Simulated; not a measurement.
MgCO₃ (R-3c, No. 167), treated with r²SCAN (PAW).

Numerical settings: plane-wave cutoff 560 eV, 10×10×10 k mesh, Fermi–Dirac smearing 0.01 eV, scalar-relativistic PAW data made under PBE.

Shape and atoms are relaxed at each volume.

Pressure at four volumes; x = ln(V/9.277 Å³). One pressure is withheld.

```csv
V (Å³/atom),x,P (GPa)
8.905,-0.0409,?
9.091,-0.0203,2.39
9.277,0.0000,-0.01
9.648,0.0392,-4.06
```

Q: Pass a parabola P(x) through the three rows shown, estimate the bulk modulus and its pressure derivative near zero pressure, and predict the withheld pressure.

A: Slopes between the rows: (-0.01 − (2.39))/(0.0000 − (-0.0203)) = -118.23 and (-4.06 − (-0.01))/(0.0392 − (0.0000)) = -103.32 GPa. Their difference over the span 0.0595 is c = 14.91/0.0595 = 250.6 GPa, so P(x) = 2.39 + (-118.23)(x − (-0.0203)) + 250.6 (x − (-0.0203))(x − (0.0000)). At the middle row B = −dP/dx = −[-118.23 + 250.6 × 0.0203] = 113.1 GPa, and B′ = dB/dP = 2c/B = 4.4. At x = -0.0409 the parabola gives 5.04 GPa; the run gives 5.07 GPa. The Birch–Murnaghan fit to the energies at all volumes has B0 = 113 GPa and B′ = 4.6.

Note: the bulk modulus comes from volumes at which shape and atoms were relaxed.
